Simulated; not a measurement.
Band offset of GaN/ZnO (10-10) on ZnO by the potential line-up, from a (10-10) superlattice of 4 layers of GaN and 4 of ZnO (both in the wurtzite type), in-plane lattice that of ZnO strained by +2 %; the cell holds Ga8N8Zn8O8. Offsets are the edge of ZnO less that of GaN.

Values marked by level come from PBE (plane waves to 420 eV, PAW); r2SCAN (plane waves to 500 eV, PAW); HSE06 (plane waves to 420 eV, PAW); HSE06 with spin-orbit coupling (plane waves to 420 eV, PAW). Geometries and values that name no level are of the first. Values not marked SOC have no spin–orbit coupling; PBE gaps are too small against experiment. Its k-point mesh 7×5×1, Fermi–Dirac width 0.01 eV. HSE06 ran on meshes of its own (5×3×1, 6×4×4, 5×3×3); its edges and gaps are taken over the mesh and over extra points off it, mostly where PBE has its edges.

```json
[
 {"quantity (eV)": "valence edge over the bulk's mean potential (HSE06)", "GaN": "3.051", "ZnO": "1.682"},
 {"quantity (eV)": "conduction edge over the same (HSE06)", "GaN": "5.385", "ZnO": "3.984"}
]
```

In the superlattice the mean electrostatic potential energy in ZnO lies +0.426 eV against that in GaN (PBE).

Question: Work out the offsets and the type of alignment.

Answer: Valence: 1.682 − (3.051) + (+0.426) = -0.94 eV. Conduction: 3.984 − (5.385) + (+0.426) = -0.98 eV. The junction is type II (staggered).
